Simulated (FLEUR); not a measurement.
A self-consistent single point of BPO4 (I-4, 6 atoms in the cell) with FLEUR.

Method: PBEsol, all-electron FLAPW (FLEUR), scalar-relativistic valence.

The change in words: lattice scaled by 0.98. Reference geometry:
```xyz
6
Lattice="-2.1300 2.1300 3.2626 2.1300 -2.1300 3.2626 2.1300 2.1300 -3.2626" Properties=species:S:1:pos:R:3 pbc="T T T"
B      2.1300     0.0000     1.6313
P      0.0000     0.0000     0.0000
O      1.0997     0.5907     0.8266
O      0.5907     3.1603    -0.8266
O      1.0303     1.5393     4.0892
O      1.5393    -1.0303     2.4360
```

Reference input (self-consistent single point, DFT, PBEsol, all-electron FLAPW (FLEUR), scalar-relativistic valence): Kmax = 4.8 1/bohr; GmaxXC = 19.2 1/bohr; xcFunctional = PBEs; jspins = 1; l_soc = F; mode = hist; fermiSmearingEnergy = 0.0001 Htr; mesh (inpgen div1-3) = 6 6 6; inpgen gamma flag = true; Gmax = 19.2 1/bohr; numbands = 0; maxIterBroyd = 99. This run's input differs from it in these lines:

```diff
@@ -3,5 +3,5 @@
 &input film=f /
--4.0251204249 4.0251204249 6.1654072261
-4.0251204249 -4.0251204249 6.1654072261
-4.0251204249 4.0251204249 -6.1654072261
+-3.9446180920 3.9446180920 6.0420988170
+3.9446180920 -3.9446180920 6.0420988170
+3.9446180920 3.9446180920 -6.0420988170
 1.0
@@ -48,5 +48,5 @@
          <bravaisMatrix>
-            <row-1>   -4.0251204248999999     4.0251204248999999     6.1654072261000001</row-1>
-            <row-2>    4.0251204248999999    -4.0251204248999999     6.1654072261000001</row-2>
-            <row-3>    4.0251204248999999     4.0251204248999999    -6.1654072261000001</row-3>
+            <row-1>   -3.9446180919999998     3.9446180919999998     6.0420988170000003</row-1>
+            <row-2>    3.9446180919999998    -3.9446180919999998     6.0420988170000003</row-2>
+            <row-3>    3.9446180919999998     3.9446180919999998    -6.0420988170000003</row-3>
          </bravaisMatrix>
```

Log, with long lists cut:

```
 Iteration:     1   Distance:      27.31451046 me/bohr^3
 Iteration:     2   Distance:      24.56625750 me/bohr^3
 Iteration:     3   Distance:      10.13234807 me/bohr^3
 Iteration:     4   Distance:       3.55526902 me/bohr^3
 Iteration:     5   Distance:       1.27577846 me/bohr^3
   [... 7 lines left out ...]
 Iteration:    13   Distance:       0.00022954 me/bohr^3
 Iteration:    14   Distance:       0.00022847 me/bohr^3
 Iteration:    15   Distance:       0.00002904 me/bohr^3
 Iteration:    16   Distance:       0.00000291 me/bohr^3
 Reset of history
 Run finished successfully
 Stop message:
   Structural relaxation: new displacements generated

[file out, last iteration]
             iter=     17
[...]
          total density-effective poten   -1.0209114682E+03
          total charge density-energy d   -6.0254283821E+01
 Updated energy parameters for spin:           1
[...]
 fermi energy and band-weighting factors:
    0.710265

[...]
FERMIE:
          first approx. to ef    (T=0)  :   0.126899 htr   (energy of the highest occ. eigenvalue)
          number of occ. states  (T=0)  :        576
          first approx. to seigv (T=0)  :  -5.020761 htr
          sum of weights of occ. states :  16.000000
          sum of semicore charge        :   0.000000 e
FERHIS:  Fermi-Energy by histogram:
          bandgap                     :   0.311754 htr
   [... lines left out ...]
          charge neutrality (T=0)     :   0.000000    (zero if the highest occ. eigenvalue is "entirely" occupied)
 Direct bandgap for spin            1 :   0.32091736235670187       Htr
 ---->    free energy=                      -666.4243595515 htr
   [... lines left out ...]
 TOTAL FORCE FOR ATOM TYPE=  1  X=  0.000   Y=  3.945   Z= -3.021
                       FX_TOT= 0.000000 FY_TOT= 0.000000 FZ_TOT= 0.000000
 TOTAL FORCE FOR ATOM TYPE=  2  X=  0.000   Y=  0.000   Z=  0.000
                       FX_TOT= 0.000000 FY_TOT= 0.000000 FZ_TOT= 0.000000
 TOTAL FORCE FOR ATOM TYPE=  3  X=  2.037   Y=  1.094   Z=  1.531
                       FX_TOT= 0.028802 FY_TOT= 0.045186 FZ_TOT= 0.020598
```

The run converged in 16 iterations. FLEUR gives forces in its relaxation mode, with a further iteration, so its stop message speaks of a relaxation. Against the reference run the free energy rises by 114 meV/atom, the largest force goes from 1.592 to 2.952 eV/Å and the gap on the mesh goes from 8.010 to 8.483 eV.

The starting cell comes from a database of computed structures (which also holds hypothetical and non-ambient phases and stackings), without a prior relaxation at this level. Its lattice was rescaled by a random factor within 2.5 % of one. For this run, on top of that: lattice scaled by 0.98. Values depend on the basis (sphere radii, cutoffs, local orbitals), which need not be converged. Forces in this geometry exceed 1 eV/Å.

Cost on one core of a shared machine: roughly 2 min.
